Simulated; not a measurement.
Consider BaLiF$_{3}$ in the cubic perovskite structure (space group Pm-3m, No. 221; a = 3.958 Å; a cell from a computed database, its experimental status unchecked).

One thing is altered: cell and atoms relaxed at a pressure of 0.7 GPa.

Levels (PAW): PBEsol (420 eV, scalar-relativistic without spin-orbit coupling); PBEsol+SOC (420 eV, spin-orbit coupling included).

The geometry is relaxed with PBEsol.

* **PBEsol lowest conduction level above the VBM at special points**: Γ 6.63 eV; R 8.12 eV; X 8.15 eV; M 9.00 eV
* **PBEsol gap character**: direct at Γ
* **PBEsol valence-band top at Γ**: 0.00, 0.00, 0.00 eV

**Question.** Predict the lowest conduction level above the VBM at special points, gap character and valence-band top at Γ from PBEsol+SOC.

**Answer.** The lowest conduction level above the VBM at special points changes from Γ 6.63 eV; R 8.12 eV; X 8.15 eV; M 9.00 eV to Γ 6.58 eV; R 8.05 eV; X 8.10 eV; M 8.95 eV; the gap character remains direct at Γ; the valence-band top at Γ (three highest Kramers pairs, from the VBM) becomes 0.00, 0.00, -0.15 eV (PBEsol: 0.00, 0.00, 0.00 eV). The threefold valence maximum splits by Δso ≈ 0.15 eV.

Single points use the geometry relaxed with PBEsol. The spin-orbit shifts are approximate. Load acts through the strain it causes; cell and atoms are relaxed under it. No phonon test of stability was made. Many cubic perovskites are stable only at high temperature; tilts and polar distortions were not tested.
